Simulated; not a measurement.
BaMg2P2 (P-3m1, No. 164, 5 atoms in the cell; start mp-8278) was calculated with r²SCAN0 (plane waves, PAW).

Numerical settings: plane-wave cutoff 520 eV, 6×6×4 k mesh (along the axes of the cell as run), Fermi–Dirac smearing 0.01 eV, scalar-relativistic PAW data made under PBE.

Cell (relaxed with PBEsol):

```
BaMg2P2
1.0
    4.34227     0.00000     0.00000
   -2.17114     3.76052     0.00000
    0.00000     0.00000     7.50119
Ba Mg P
1 2 2
Direct
  0.00000   0.00000   0.00000
  0.66667   0.33333   0.37600
  0.33333   0.66667   0.62400
  0.66667   0.33333   0.72647
  0.33333   0.66667   0.27353
```

Question: Predict the band gap, smallest direct gap on the k points sampled and Γ–Γ gap.

Answer: 
band gap: 2.67 eV (on the SCF k mesh)
smallest direct gap on the k points sampled: 3.39 eV
Γ–Γ gap: 3.77 eV

Note: cell and atoms aren't relaxed at this level (largest force component 0.23 eV/Å, pressure 1.0 GPa).

Spin–orbit coupling is not included.

Computed values are for the static lattice.

Cost on a shared machine: roughly 4 core-minutes.

A start named mp-… is a Materials Project structure, which need not be a measured phase.
